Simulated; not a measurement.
Defect migration in zinc-blende CuI: Cu vacancy, charge state -1. The step: one Cu atom jumps into the vacancy from a nearby Cu site; the atom moves 4.22 Å along (0.00, 0.49, -0.49) of the unit cell; the moving atom starts with neighbours I at 2.58, I at 2.64, I at 2.65, I at 2.66 Å and ends with I at 2.59, I at 2.64, I at 2.65, I at 2.66 Å. A PBE band (plane-wave PAW, one k-point at (0.250, 0.250, 0.250), 64 host sites, 84 SCF runs with any check of the saddle's order, static, no finite-size correction) gives a forward barrier of 0.40 eV. The saddle point's order was not checked, and it lies on a symmetry element of the cell, where a band can be held. The charge state is imposed; whether it is stable for some Fermi level was not computed. Forms of the defect that were not tried may lie lower.

Single points at the band's start and saddle point can refine it. Rough cost of one point, in units of the band's mean SCF on the same machine:

| Level | Cost of one point |
|---|---|
| PBE, a 2×2×2 k-point mesh shifted by half a step | about 5 |
| r2SCAN at 500 eV, one k-point at (0.250, 0.250, 0.250) | about 2 |

Problem. Which of these move the barrier by more than 0.1 eV, and how far does each move it?

Solution. Not one does. PBE, a 2×2×2 k-point mesh shifted by half a step: 0.00 eV; r2SCAN at 500 eV, one k-point at (0.250, 0.250, 0.250): +0.02 eV. Each functional is compared with PBE at the same k-points.

The program is an electronic-structure code.
